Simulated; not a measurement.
A run: Ge with a change (biaxial strain +1.53 %, plane normal [001], relaxed out of plane); PBE (PAW, no spin-orbit coupling), earlier PAW set.

Input:

Input:
```yaml
crystal:
  lattice:
    - [4.136840333, 0, 0]
    - [0, 4.136840333, 0]
    - [2.0684201665, -2.0684201665, 2.8590664484]
  atoms:
    - { symbol: Ge, position: [0.5, 0.5, 1] }
    - { symbol: Ge, position: [0.25, 0.25, 0.5] }
basis: { ecutwfc: 420, ecutrho_ratio: 4, xc_grid: 2, fft_grid_basis: typed }
kpoints: { mp_grid: { grid: [14, 14, 14] } }
hamiltonian:
  xc: pbe
  dispersion: none
  pseudopotentials: { paw: { folder: ./paw }, kind: paw }
scf: { occupations: { method: fermi_dirac, width: 0.05 } }
relax: { f_tol: 0.005, max_steps: 50, cell: { stress_tol: 0.01, fix: [a, b, gamma] } }
output: { forces: true, stress: true }
checkpoint: { write: state.ck, write_every: 1000 }
```

Output (explanatory and most iteration lines left out):

```
Relaxation: its limit of steps is 50 (relax.max_steps)
Pseudopotential: Ge, paw, valence charge 14
Crystal: 2 atoms, lattice volume = 48.928 Å³
Basis set: ecut = 420 eV, 941 PW (Γ), exchange–correlation on 60×60×60 points (8 copies of the dense FFT grid, shifted against one another)
Bands: 18, of which v1, the nominal top of the filled ones, is band 14 counted from 1 (13 counted from 0)
Symmetry: 16 space group operations
Space group: I41/amd (ITA 141), of the structure as read, at distance tolerance 3.7e-5 Å
k-points: 244 of 2744
Functional: x = pbe(κ = 0.804, μ = 0.2195149727645171), c = pbe(β = 0.06672455060314922)
SCF iter   1: F=—  HF=-8589.998000 eV  |F-HF|=—  |Δ(HF+E_count)|=         —  Δρ=3.20e-2  dr2=4.01e-1  ethr=3.10e-3  ⟨swp⟩=5.9  Hψ=20137  notcnv=0
SCF iter   2: F=—  HF=-8589.991458 eV  |F-HF|=—  |Δ(HF+E_count)|=   6.54e-3  Δρ=2.12e-2  dr2=2.06e-1  ethr=1.43e-3  ⟨swp⟩=1.1  Hψ=6365  notcnv=0
SCF 1 converged in 8 iterations: F = -8589.973247 eV  dr2 = 4.91e-9
relax step   1: F+E_penalty+E_count = -8589.97324664 eV  Δ(F+E_penalty+E_count) = +0.000e0 eV  max|allowed force component| = 3.469e-18 eV/Å  Δτ_max = 0.0000 Å  P = -1.259 GPa  Ω = 48.928 Å³  fix = [a, b, gamma]  reactions: a -1.733, b -1.733 GPa  (8 SCF iters, dr2 threshold 1.00e-7 eV, accepted)
[... steps on the carried basis left out ...]
relax step   3: F+E_penalty+E_count = -8589.97343160 eV  Δ(F+E_penalty+E_count) = -2.534e-6 eV  max|allowed force component| = 1.735e-17 eV/Å  Δτ_max = 0.0000 Å  P = -1.083 GPa  Ω = 48.766 Å³  energy of the carried Pulay correction = +2.577e-5 eV  fix = [a, b, gamma]  reactions: a -1.624, b -1.624 GPa  (4 SCF iters, dr2 threshold 1.12e-9 eV, accepted)
Crystal: 2 atoms, lattice volume = 48.766 Å³
SCF iter   1: F=—  HF=-8589.973409 eV  |F-HF|=—  |Δ(HF+E_count)|=         —  Δρ=2.35e-6  dr2=8.23e-10  ethr=9.72e-8  ⟨swp⟩=2.8  Hψ=30831  notcnv=0
SCF iter   2: F=—  HF=-8589.973408 eV  |F-HF|=—  |Δ(HF+E_count)|=   4.19e-7  Δρ=1.50e-6  dr2=4.53e-10  ethr=2.94e-12  ⟨swp⟩=3.3  Hψ=9835  notcnv=0
SCF 4 converged in 5 iterations: F = -8589.973408 eV  dr2 = 5.10e-13
SCF converged after 5 iterations
Free energy (F): -8589.973408 eV
Internal energy: -8589.972515 eV  (E = F + TS)
E sigma→0 (E₀):  -8589.972961 eV
Entropy (-TS):   -0.000894 eV (-0.447 meV/atom)
Fermi energy:    7.576009 eV
--- Forces (eV/Å), atoms counted from 1 ---
  atom   1  Ge     0.00000000     0.00000000     0.00000000
  atom   2  Ge     0.00000000     0.00000000    -0.00000000
--- Stress (GPa, compression-positive) ---
       -1.624612       0.000000       0.000000
        0.000000      -1.624612       0.000000
        0.000000       0.000000      -0.001099
  P = ⅓ Tr σ = -1.0834 GPa (-10.834 kbar)
--- Relaxed structure (3 steps of the walk, 3 accepted, 1 SCFs on fresh bases) ---
  cell:  # Å, volume = 48.7661 Å³
    - [4.136840333, 0.0, 0.0]
    - [0.0, 4.136840333, 0.0]
    - [2.0684201665, -2.0684201665, 2.8495799346120876]
  atoms:
    - { symbol: Ge, position: [0.4999999999999999, 0.5000000000000001, 1.0000000000000002] }
    - { symbol: Ge, position: [0.24999999999999994, 0.25000000000000006, 0.5000000000000001] }
```

Whether these cells are dynamically stable was not tested. The cell was made from Ge in the diamond structure (space group Fd-3m, No. 227) by this change: biaxial strain +1.53 %, plane normal [001], relaxed out of plane.
